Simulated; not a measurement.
Step 2 of the relaxation of Ti interstitial in TiSi2 (Fddd), charge 0: positions (Å) and forces (eV/Å). All values below come from PBE, PAW (plane waves to 420 eV). 4×5×4 shifted k-points, no spin polarisation. The relaxation began from host sites. No random moves were made, so the site's symmetry is held. Other starts of this defect can end lower.

```
49
Lattice="9.6101 0.0000 0.0000 0.0000 8.2645 0.0000 0.0000 0.0000 8.5665" Properties=species:S:1:pos:R:3:forces:R:3 pbc="T T T"
Ti     0.0000     0.0000     4.2841    0.0000    0.0000   -0.1453
Ti     0.0000     4.1323    -0.0051    0.0000    0.0000   -0.0703
Ti     1.2122     2.0821     6.4052    0.2032    0.1634   -0.3163
Ti     1.1982     6.1841     2.1382   -0.1552   -0.2144   -0.0522
Ti     2.3955     0.0144     0.0060    0.0136    0.3020    0.0716
Ti     2.4019     4.1350     4.2822    0.0082    0.0675   -0.0003
Ti     3.6190     2.0717     2.1441    0.2421    0.0849    0.0487
Ti     3.6016     6.2013     6.4256   -0.0452    0.0335   -0.0083
Si     0.0202     1.4988    -0.0939    0.0611    6.9185   -4.9231
Si     0.0027     2.7858     4.2834   -0.0019    0.0459    0.0373
Si    -0.0027     5.4787     4.2834    0.0019   -0.0459    0.0373
Si    -0.0202     6.7657    -0.0939   -0.0611   -6.9185   -4.9231
Si     1.3349     0.8200     2.2407    5.9706    3.6923    4.7138
Si     1.2067     3.4285     2.1419    0.0390    0.2135   -0.1154
Si     1.2010     4.8507     6.4251    0.0470   -0.0232   -0.0232
Si     1.2065     7.5394     6.4079    0.0814    0.0170   -0.2150
Si     2.4153     1.3570     4.2994    0.2165    0.0509    0.2051
Si     2.4086     2.7932    -0.0017    0.1555    0.1920   -0.0339
Si     2.4102     5.4678    -0.0004    0.1812   -0.2166    0.0155
Si     2.4028     6.9175     4.2835    0.0210   -0.0009    0.0777
Si     3.6069     0.7219     6.4239    0.0706    0.0387   -0.0010
Si     3.6054     3.4136     6.4264    0.0403   -0.0021    0.0469
Si     3.6098     4.8489     2.1413    0.1091   -0.0244    0.0157
Si     3.6148     7.5432     2.1419    0.1931   -0.0590   -0.0520
Ti     4.8051     0.0000     4.2855    0.0000    0.0000    0.0857
Ti     4.8051     4.1323     0.0006    0.0000    0.0000   -0.0527
Ti     6.0085     2.0632     6.4256    0.0452   -0.0335   -0.0083
Ti     5.9912     6.1928     2.1441   -0.2421   -0.0849    0.0487
Ti     7.2146    -0.0144     0.0060   -0.0136   -0.3020    0.0716
Ti     7.2082     4.1295     4.2822   -0.0082   -0.0675   -0.0003
Ti     8.4119     2.0804     2.1382    0.1552    0.2144   -0.0522
Ti     8.3980     6.1824     6.4052   -0.2032   -0.1634   -0.3163
Si     4.8042     1.3553     0.0004   -0.0059    0.1233    0.0052
Si     4.8053     2.7850     4.2838    0.0137    0.0062    0.0079
Si     4.8048     5.4795     4.2838   -0.0137   -0.0062    0.0079
Si     4.8059     6.9092     0.0004    0.0059   -0.1233    0.0052
Si     5.9953     0.7213     2.1419   -0.1931    0.0590   -0.0520
Si     6.0003     3.4156     2.1413   -0.1091    0.0244    0.0157
Si     6.0048     4.8509     6.4264   -0.0403    0.0021    0.0469
Si     6.0032     7.5426     6.4239   -0.0706   -0.0387   -0.0010
Si     7.2073     1.3470     4.2835   -0.0210    0.0009    0.0777
Si     7.1999     2.7967    -0.0004   -0.1812    0.2166    0.0155
Si     7.2015     5.4713    -0.0017   -0.1555   -0.1920   -0.0339
Si     7.1948     6.9075     4.2994   -0.2165   -0.0509    0.2051
Si     8.4037     0.7251     6.4079   -0.0814   -0.0170   -0.2150
Si     8.4091     3.4138     6.4251   -0.0470    0.0232   -0.0232
Si     8.4035     4.8360     2.1419   -0.0390   -0.2135   -0.1154
Si     8.2752     7.4445     2.2407   -5.9706   -3.6923    4.7138
Ti     0.0000     0.0000     1.1262    0.0000    0.0000    1.1731
```

The cell's energy here lies 6.59 eV above the relaxed end, reached after 11 steps.
